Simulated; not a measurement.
## Response to strain in SnO

The parent structure is SnO in the litharge type structure (space group P4/nmm, No. 129; a = 3.837 Å, c = 4.759 Å; layered, stacked along the Cartesian z axis). Axes: x, y, z lie along a, b, c of the conventional cell.

Strains are applied to the cell and any free atomic positions relax; under biaxial strain the out-of-plane vector relaxes too.

Computed with PBE-D3(BJ), spin-orbit coupling left out.

Candidates:
(a) biaxial strain +1.80 %, plane normal [001]
(b) biaxial strain +1.21 %, plane normal [001]
(c) uniaxial strain ε_yy = +4.26 %

For the base:

| Property | Result |
|---|---|
| Band gap | zero |

Q: Order them by band gap, lowest first.

A: (b) biaxial strain +1.21 %, plane normal [001] (0.18 eV), (a) biaxial strain +1.80 %, plane normal [001] (0.27 eV), (c) uniaxial strain ε_yy = +4.26 % (0.36 eV)

No symmetry-breaking start was tried, so stability is untested. Competing phases were not computed, and the real material may leave this structure well within this range. The final runs are not spin-polarised. A zero or small gap at this level can be the functional's error rather than a property of the material.
